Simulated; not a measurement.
Data:

```yaml
crystal:
  lattice:
    - [4.09917, 0.00000, 0.00000]
    - [0.00000, 5.79710, 0.00000]
    - [0.00000, 2.89855, 2.79141]
  atoms:
    - { symbol: Li, position: [0.00000, 0.00000, 0.00000] }
    - { symbol: Al, position: [0.00000, 0.50000, 0.00000] }
    - { symbol: Al, position: [0.50000, 0.50000, 0.50000] }
    - { symbol: Al, position: [0.50000, 0.00000, 0.50000] }
```

No spin polarisation.

Level of theory: PBEsol, PAW, 420 eV (scalar-relativistic without spin-orbit coupling). Γ-centred 15×15×15 mesh, Fermi–Dirac width 0.1 eV.

Task: Estimate the band gap.

Result: Zero.

Task: What is the computed pressure (mean of the normal stresses, compression positive)?

Result: -2.1 GPa.

The cells carry an imposed strain or load. Whether these cells are dynamically stable was not tested. The cell was made from LiAl3 in the Cu3Au type structure (space group Pm-3m, No. 221; a cell from a computed database, its experimental status unchecked) by this change: biaxial strain +2.45 %, plane normal [110], relaxed out of plane.
